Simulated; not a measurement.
System: interstitial F in K2GeF6 (P-3m1) (charge state -1). The step: a concerted move, in which F travels most; the atom moves 1.43 Å along (-0.12, -0.24, 0.16) of the unit cell; the moving atom starts with neighbours 2 F at 2.28; Ge at 1.94; K at 2.48 Å and ends with F at 2.43, 2 F at 2.79, 2 F at 2.82; K at 2.26, 2 K at 2.45 Å. DFT values are from the program (plane-wave PAW, 420 eV unless said) in a cell of 72 host sites, spin-restricted, static, with no finite-size correction. The charge state is imposed; whether it is stable for some Fermi level was not computed. Sites that were not tried may lie lower. The start lies 0.27 eV above the lowest site run (PBE). For the PBE band: the check of the saddle point's order was inconclusive, and it lies on a symmetry element of the cell, where a band can be held.

```
Level                                                                      Forward barrier (eV)  Cost of the band or of the saddle's single point
-------------------------------------------------------------------------  --------------------  ------------------------------------------------
PBE, the Γ point alone, band relaxed                                                       0.14                    around 30 core-minutes (rough)
PBE, a 2×2×2 k-point mesh shifted by half a step along c, same geometries                  0.14                     around 4 core-minutes (rough)
r2SCAN at 500 eV, the Γ point alone, same geometries                                        [?]                          roughly 100 core-seconds
```

Problem. Fill in the missing entries.

Solution. 
- r2SCAN at 500 eV, the Γ point alone, same geometries, Forward barrier (eV): 0.09

The program is a first-principles code.
